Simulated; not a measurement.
PBE against PBEsol: GaP, isotropic strain −4.47 %

Consider GaP in the zinc blende structure (space group F-43m, No. 216; a = 5.506 Å).

(Cell as relaxed with PBE.)

Levels (PAW, earlier PAW set): PBE (420 eV, scalar-relativistic without spin-orbit coupling); PBEsol (420 eV, no spin-orbit coupling).

Each level relaxes its own structure.

```
base                      PBE    PBEsol
-------------------  --------  --------
volume per atom      20.87 Å³  20.11 Å³
lattice parameter a   5.506 Å   5.439 Å
band gap              1.58 eV   1.45 eV
```

Perturbation: an isotropic linear strain of −4.47 %; the atoms relax in the strained cell.

```json
[
 {"quantity": "pressure", "PBE": "14.32 GPa", "PBEsol": "?"},
 {"quantity": "hole mass (degenerate bands, along [100])", "PBE": "0.15, 0.33, 0.33 mₑ (at Γ)", "PBEsol": "?"},
 {"quantity": "band gap", "PBE": "1.38 eV", "PBEsol": "?"},
 {"quantity": "shift of the gap caused by the change", "PBE": "-0.20 eV", "PBEsol": "?"}
]
```

Task: Predict the PBEsol column.

Result: 
- pressure, PBEsol: 15.76 GPa
- hole mass (degenerate bands, along [100]), PBEsol: 0.16, 0.31, 0.31 mₑ (at Γ)
- band gap, PBEsol: 1.16 eV
- shift of the gap caused by the change, PBEsol: -0.29 eV

PBE's pressure lies 1.44 GPa below PBEsol's; PBE's band gap lies 0.22 eV above PBEsol's; PBE's shift of the gap caused by the change lies 0.09 eV above PBEsol's. Neither level is exact; PBEsol is the comparison here, not a measurement.

Masses are band curvatures over ±0.01 Å⁻¹ around the edge. No phonon test of stability was made.
